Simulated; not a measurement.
# HfO2: isotropic strain +1.49 %

The parent structure is HfO2 (space group P4_2/nmc, No. 137; a = 3.605 Å, c = 5.265 Å).

It is then changed as follows: every lattice vector is stretched by 1.49 %; the atoms relax in the strained cell.

The values are results of DFT with PBE, PAW potentials and a 420 eV plane-wave cutoff, without spin-orbit coupling, earlier PAW set, not measurements. Settings: 9×9×6 k-points, 0.05 eV Fermi–Dirac smearing.

```json
[
 {"quantity": "volume per atom", "base": "11.40 Å³", "changed": "11.92 Å³", "shift": "+0.52 Å³"},
 {"quantity": "space group", "base": "P4_2/nmc (No. 137)", "changed": "P4_2/nmc (No. 137)", "shift": "–"},
 {"quantity": "shortest interatomic distance", "base": "207.0 pm", "changed": "207.9 pm", "shift": "+0.9 pm"},
 {"quantity": "energy relative to the base (free energy F)", "base": "0 meV/atom", "changed": "+12 meV/atom", "shift": "+12 meV/atom"},
 {"quantity": "pressure (mean of the normal stresses, compression positive)", "base": "0.00 GPa", "changed": "-7.33 GPa", "shift": "-7.33 GPa"},
 {"quantity": "band gap", "base": "4.67 eV", "changed": "4.57 eV", "shift": "-0.10 eV"},
 {"quantity": "gap character", "base": "indirect, Z → Γ", "changed": "indirect, M–Γ (50 % along) → Γ", "shift": "–"},
 {"quantity": "smallest direct gap", "base": "4.73 eV", "changed": "4.68 eV", "shift": "-0.05 eV"},
 {"quantity": "width of the top valence band", "base": "0.94 eV", "changed": "0.90 eV", "shift": "-0.046 eV"},
 {"quantity": "electron mass (principal values)", "base": "0.88, 0.88, 1.0 mₑ (at Γ)", "changed": "0.63, 0.63, 2.1 mₑ (at Γ)", "shift": "–"},
 {"quantity": "largest internal atomic displacement", "base": "–", "changed": "0.045 Å", "shift": "–"}
]
```

Final structure:

```xyz
6
Lattice="3.6585 0.0000 0.0000 0.0000 3.6585 0.0000 0.0000 0.0000 5.3435" Properties=species:S:1:pos:R:3 pbc="T T T"
Hf     0.0000     0.0000     0.0000
Hf     1.8293     1.8293     2.6717
O      0.0000     1.8293     0.9872
O      0.0000     1.8293     3.6589
O      1.8293     0.0000     1.6845
O      1.8293     0.0000     4.3563
```

With Hf present, leaving out spin-orbit coupling can change the band edges. Masses are band curvatures over ±0.01 Å⁻¹ around the edge. No phonon test of stability was made. This is not the structure that HfO2 has at room temperature and ambient pressure.
